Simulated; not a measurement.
The parent structure is SiGe in the wurtzite structure (space group P6_3mc, No. 186; a = 3.9041 Å, c = 6.4549 Å; a model cell, its experimental status unchecked). Axes: x lies along a and z along c of the hexagonal cell.

Computed with plane-wave PAW DFT at the r2SCAN level (unnamed code 500 eV), no SOC.

For the base:

| Quantity | Result |
|---|---|
| Band gap | 0.66 eV |

One thing is altered: the symmetric strain tensor [0.0050 -0.0044 0.0197; -0.0044 -0.0034 -0.0011; 0.0197 -0.0011 -0.0094]; the atoms relax in the strained cell.

Problem. Predict the new band gap.

Solution. The band gap falls by 0.20 eV, from 0.66 eV to 0.46 eV.

Gaps are Kohn–Sham eigenvalue differences; semilocal functionals usually give less than the measured gap. Whether these cells are dynamically stable was not tested.
